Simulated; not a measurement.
```
CELL_PARAMETERS angstrom
      3.59504     0.00000     0.00000
     -1.79752     3.11340     0.00000
      0.00000     0.00000    52.88096
ATOMIC_POSITIONS crystal
  Sn 0.00000 0.00000 0.99999
  C  0.00000 0.00000 0.04174
  Sn 0.66667 0.33333 0.05555
  C  0.66667 0.33333 0.09723
  Sn 0.33333 0.66667 0.11109
  C  0.33333 0.66667 0.15278
  Sn 0.00000 0.00000 0.16663
  C  0.00000 0.00000 0.20830
  Sn 0.66667 0.33333 0.22221
  C  0.66667 0.33333 0.26396
  Sn 0.00000 0.00000 0.27776
  C  0.00000 0.00000 0.31942
  Sn 0.33333 0.66667 0.33332
  C  0.33333 0.66667 0.37507
  Sn 0.00000 0.00000 0.38888
  C  0.00000 0.00000 0.43056
  Sn 0.66667 0.33333 0.44442
  C  0.66667 0.33333 0.48611
  Sn 0.33333 0.66667 0.49997
  C  0.33333 0.66667 0.54164
  Sn 0.00000 0.00000 0.55554
  C  0.00000 0.00000 0.59730
  Sn 0.33333 0.66667 0.61109
  C  0.33333 0.66667 0.65275
  Sn 0.66667 0.33333 0.66665
  C  0.66667 0.33333 0.70841
  Sn 0.33333 0.66667 0.72221
  C  0.33333 0.66667 0.76390
  Sn 0.00000 0.00000 0.77776
  C  0.00000 0.00000 0.81945
  Sn 0.66667 0.33333 0.83330
  C  0.66667 0.33333 0.87497
  Sn 0.33333 0.66667 0.88888
  C  0.33333 0.66667 0.93063
  Sn 0.66667 0.33333 0.94443
  C  0.66667 0.33333 0.98608
```

Calculation: PBE (plane waves to 420 eV, PAW). Scalar-relativistic, without spin–orbit coupling. Its k-point mesh 9×9×1, Fermi–Dirac width 0.01 eV.

Task: Which polytype is this, and how does it compare with the cubic form?

Result: SnC 18R (hccchc), stacking ACBACABACBABCBACBC, hexagonality 33 %, space group R3m (hypothetical, as is the cubic form: no bulk SnC compound is known); -1.1 meV/atom against 3C, layer spacing over a = 0.8172 (ideal 0.8165).
